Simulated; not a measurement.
## Hf, element substitutions

Start from Hf in the hcp (Mg type) structure (space group P6_3/mmc, No. 194; a = 3.1591 Å, c = 4.9999 Å).

Each row replaces one element on all its sites; cell and atoms are relaxed.

Levels (PAW): PBEsol (420 eV, scalar-relativistic without spin-orbit coupling); r2SCAN (500 eV, without spin-orbit coupling).

Pressures by level, all at the geometries relaxed with PBEsol:

```csv
case,PBEsol,r2SCAN
base,0.0 GPa,4.0 GPa
Hf → W,0.0 GPa,4.4 GPa
Hf → Nb,0.0 GPa,5.0 GPa
Hf → Ce,0.0 GPa,2.6 GPa
```

The 4f electrons are in the valence with no U and their state was not checked, so volumes and moments can be off. Single points use the geometry relaxed with PBEsol. Their cutoffs differ, which shifts pressures a little. Whether these cells are dynamically stable was not tested. For W and Nb in this form, whether it has been made was not checked. Starting moments died away, wholly or in part, for Hf → Ce; another magnetic solution may exist. All final runs are without spin polarisation. The r2SCAN run of Ce took over this non-magnetic state without trying moments; a magnetic state there could change its pressure markedly. This is not the structure that W has at room temperature and ambient pressure. This is not the structure that Nb has at room temperature and ambient pressure. Nor is it that of Ce, which is fcc there.
